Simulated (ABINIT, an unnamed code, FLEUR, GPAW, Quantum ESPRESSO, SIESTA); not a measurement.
# MnCrB2 (Amm2, 4 atoms in the cell) computed with different codes at matched settings

Self-consistent single point.

```xyz
4
Lattice="2.9312 0.0000 0.0000 0.0000 1.4843 3.8741 0.0000 -1.4843 3.8741" Properties=species:S:1:pos:R:3 pbc="T T T"
Mn     0.0000     0.0000     1.1201
Cr     1.4656     0.0000     6.6408
B      1.4656     0.0000     4.3874
B      0.0000     0.0000     3.3483
```
Moments meant for the start (each program seeds them in its own way; μB, in the order of the atoms Mn Cr B B): 4.0 3.0 0.0 0.0.

All programs got the same cell, k-point mesh and kind of occupations, and the same starting moments (in the unnamed code's words: kpoints.mp_grid.grid = 7 7 7; magnetization.spin_polarized = true; scf.occupations.method = gaussian; scf.occupations.width = 0.1 eV); potentials, basis and cutoffs are each program's usual ones.

```csv
code,model,pressure (GPa),largest force (eV/Å),size of the net moment (μB/atom),k-points,cutoff
ABINIT,"PBEsol, norm-conserving pseudopotentials (PseudoDojo nc-sr-04 PBEsol standard)",-9.65,0.336,0.52,64,48 Ha
GPAW,"PBEsol, GPAW PAW datasets PBEsol (made by gpaw-setup)",–,0.340,0.49,64,950 eV
Quantum ESPRESSO,"PBEsol, SSSP 1.1.2 efficiency (PBE) pseudopotentials",-10.84,0.361,0.51,64,50 Ry
SIESTA,"GGA PBEsol, numerical atomic orbitals TZP, PseudoDojo PBEsol standard norm-conserving potentials (rewritten from UPF to PSML)",-11.26,0.383,0.52,172,grid 400 Ry
unnamed code,"PBEsol, PAW files made with PBE",-10.67,0.365,0.49,64,default
FLEUR,"PBEsol, all-electron FLAPW (FLEUR), scalar-relativistic valence",–,–,0.50,64,Kmax 3.8 1/bohr
```

Size of the force on each atom (eV/Å): Sizes of forces hide their directions.

```json
[
 {"code": "ABINIT", "Mn1": "0.336", "Cr2": "0.114", "B3": "0.273", "B4": "0.177"},
 {"code": "GPAW", "Mn1": "0.340", "Cr2": "0.164", "B3": "0.268", "B4": "0.235"},
 {"code": "Quantum ESPRESSO", "Mn1": "0.361", "Cr2": "0.082", "B3": "0.239", "B4": "0.203"},
 {"code": "SIESTA", "Mn1": "0.285", "Cr2": "0.110", "B3": "0.383", "B4": "0.013"},
 {"code": "unnamed code", "Mn1": "0.365", "Cr2": "0.092", "B3": "0.259", "B4": "0.198"}
]
```

A dash marks a value that a program does not give, or that is left out as unsure.

The spread over the programs that give each value: pressure within 1.61 GPa; largest force within 0.047 eV/Å; size of the net moment within 0.03 μB/atom.

The starting cell comes from a database of computed structures (which also holds hypothetical and non-ambient phases and stackings), without a prior relaxation at this level. On the unnamed code's run: Mn and Cr were started with parallel moments and stayed parallel (about 1.63 and 0.27 μB); an antiparallel start was not tried, so this need not be the lowest magnetic state. In the base run, with a pressure of about -10 GPa the cell is away from its equilibrium volume at this level.

Why do the programs differ, and what cannot be compared?

Differences of this kind can come from the potentials, where these differ, and from what each basis and cutoff leave unconverged. The valence holds different numbers of electrons (ABINIT 35, GPAW 27, Quantum ESPRESSO 35, SIESTA 35, the unnamed code 35, FLEUR 35). The zero of total energies and Fermi levels follows the potentials and each program's conventions, so they are not compared here. SIESTA uses small atom-centred bases, whose incompleteness enters pressures, forces and empty levels differently from a plane-wave cutoff. FLEUR treats all electrons, but the usual bases taken here (sphere radii, linearisation, local orbitals, empty states) were not tested for convergence, so the values are no reference for the others. The unnamed code's pressure is given at a fixed set of plane waves, as the other plane-wave codes print theirs; with its correction for the finite basis it is -10.42 GPa (the shift of 0.25 GPa shows how far the cutoff is from converged). The pressure of GPAW is left out: its cutoff lies under the one at which its stress was checked. Site moments depend on each program's spheres or projections; the total moment of the cell does not. The programs reduce the same mesh by symmetry to different extents, which changes the work and not the result. In the pressure, ABINIT (by 1.02) lies more than 1 GPa from the median of the plane-wave programs. In the force vectors, SIESTA (by 0.187) lies more than 0.08 eV/Å from the median of the plane-wave programs.

Keys are those of the unnamed code.
